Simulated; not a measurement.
## A computed series for BN: response to strain

The parent structure is BN (space group P6_3/mmc, No. 194; a = 2.500 Å, c = 6.412 Å; layered, stacked along the Cartesian z axis). Axes: x lies along a and z along c of the hexagonal cell.

Strains are applied to the cell with its other strains held at zero, and any free atomic positions relax.

The values are results of PBEsol-D3(BJ), no SOC, not measurements.

Notes on the quantities. pressure: mean of the normal stresses, compression positive.

| variant | smallest direct gap | pressure |
|---|---|---|
| base | 4.49 eV | 0.00 GPa |
| uniaxial strain ε_zz = −3.00 % | 4.38 eV | ___ |
| uniaxial strain ε_zz = −2.40 % | ___ | 0.33 GPa |
| uniaxial strain ε_zz = −1.80 % | 4.42 eV | 0.24 GPa |
| uniaxial strain ε_zz = −1.20 % | 4.44 eV | ___ |
| uniaxial strain ε_zz = −0.60 % | 4.47 eV | 0.07 GPa |

Fill in the withheld entries from the trend.


- uniaxial strain ε_zz = −3.00 %, pressure: 0.43 GPa
- uniaxial strain ε_zz = −2.40 %, smallest direct gap: 4.40 eV
- uniaxial strain ε_zz = −1.20 %, pressure: 0.15 GPa

Stability against distortions was not tested.
